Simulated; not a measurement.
A user runs the unnamed code on InN (P1, 2 atoms in the cell) and asks whether the run is sound. The aim is a self-consistent single point with DFT, LDA (PW92), plane waves, PAW files made with PBE.

Cell that was meant: a = 3.5393 Å, b = 3.5393 Å, c = 3.5393 Å, α = 60.00°, β = 60.00°, γ = 60.00°.

Part of the input:

Unnamed-code input:
```yaml
    - { symbol: In, position: [0.00496000, 0.00295000, -0.00178000] }
    - { symbol: N, position: [0.24504000, 0.24705000, 0.25178000] }
basis:
  ecutwfc: 145.0
kpoints:
  mp_grid:
    grid: [8, 8, 8]
```

Log, with long lists cut:

```
   [... lines left out ...]
PAW frozen core: N, regenerated for the run's functional, and the local potential with it
Initial density: superposition of atomic densities (chi_scale 0.1, normalization cell, long waves kept (reshape's long-wave potential 0.00 eV rms))
Initial wavefunctions: pseudopotential atomic-orbital guess
Eigensolver: davidson
Functional: x = slater, c = lda
SCF iter   1: F=—  HF=-5785.582511 eV  |F-HF|=—  |Δ(HF+E_count)|=         —  Δρ=2.56e-1  dr2=1.18e1  ethr=3.10e-3  ⟨swp⟩=4.7  Hψ=16377  notcnv=0
all-band conjugate gradients solve this SCF's bands
preconditioner: auto → none
SCF iter   2: F=—  HF=-5778.954200 eV  |F-HF|=—  |Δ(HF+E_count)|=    6.63e0  S|Δr|=    0.00e0  Δρ=1.34e-1  dr2=3.18e0  ethr=3.10e-3  ⟨swp⟩=2.0  Hψ=8840  notcnv=0
   [... lines left out ...]
SCF iter   5: F=—  HF=-5776.730511 eV  |F-HF|=—  |Δ(HF+E_count)|=   9.18e-4  S|Δr|=    0.00e0  Δρ=4.76e-4  dr2=7.98e-5  ethr=8.76e-6  ⟨swp⟩=2.1  Hψ=5334  notcnv=0
SCF iter   6: F=—  HF=-5776.730469 eV  |F-HF|=—  |Δ(HF+E_count)|=   4.19e-5  S|Δr|=    0.00e0  Δρ=2.11e-5  dr2=1.17e-7  ethr=4.43e-7  ⟨swp⟩=2.0  Hψ=5554  notcnv=0
SCF iter   7: F=-5776.730469 eV  HF=-5776.730469 eV  |F-HF|=1.13e-8  |Δ(HF+E_count)|=   1.48e-8  S|Δr|=    0.00e0  Δρ=7.00e-6  dr2=1.52e-8  ethr=5.56e-10  ⟨swp⟩=5.2  Hψ=15079  notcnv=0
SCF 1 converged in 7 iterations: F = -5776.730469 eV  dr2 = 1.52e-8
Stability not checked (fill_not_monotonic)
Free energy (F): -5776.730469 eV
Internal energy: -5776.731418 eV  (E = F + TS)
E sigma→0 (E₀):  -5776.730785 eV
Entropy (-TS):   0.000948 eV (0.474 meV/atom)
Fermi energy:    9.899898 eV
--- Forces (eV/Å), atoms counted from 1 ---
  atom   1  In     0.02390622     0.06688265     0.17161739
  atom   2  N     -0.02427234    -0.06731388    -0.17227806
--- Stress (GPa, compression-positive) ---
        3.317066      -1.232010      -0.492803
       -1.232010       3.296936      -0.206217
       -0.492803      -0.206217       3.234354
  P = ⅓ Tr σ = 3.2828 GPa (32.828 kbar)
  The stress holds the Pulay correction. Without it, at fixed plane waves, as pw.x and ABINIT print it: P = -901.9058 GPa
```

**Question.** Is this run sound? If not, what is wrong?

**Answer.** The run is not sound. The fault is a basis or grid far too coarse for these potentials. The error of an incomplete plane-wave basis or grid does not cancel at such settings. To fix it, restore the cutoff that the potentials need and check convergence. The run converged in 7 iterations without an error; against the sound input the free energy goes up by 27.2 eV/atom, the pressure goes from -5.17 to 3.28 GPa and the largest force goes from 0.388 to 0.187 eV/Å. At a fixed set of plane waves, without the program's Pulay estimate, the pressure is -901.91 GPa against -5.41 GPa.

An input that runs soundly differs in these lines (not the only fix; some lines may just follow from the change or write a value another way):
```diff
-  ecutwfc: 145.0
+  ecutwfc: 420.0
```

With that input, the run converged in 6 iterations: free energy E − TS (on the zero of these files) -5831.0505 eV; Fermi level (on the code's own zero) 9.01 eV; pressure -5.17 GPa; largest force (vector length) 0.388 eV/Å (DFT, LDA (PW92), plane waves, PAW files made with PBE).

On the sound input: the starting cell comes from a database of computed structures (which also holds hypothetical and non-ambient phases and stackings), without a prior relaxation at this level. Its atoms were displaced at random from the sites of space group no. 216. With a pressure of about -5 GPa the cell is away from its equilibrium volume at this level. The unnamed code's pressure includes its estimate of the finite-basis (Pulay) stress. The run gives no clean gap (levels at the Fermi energy touch, overlap or are partly filled at this smearing), which alone does not show that the compound is a metal.
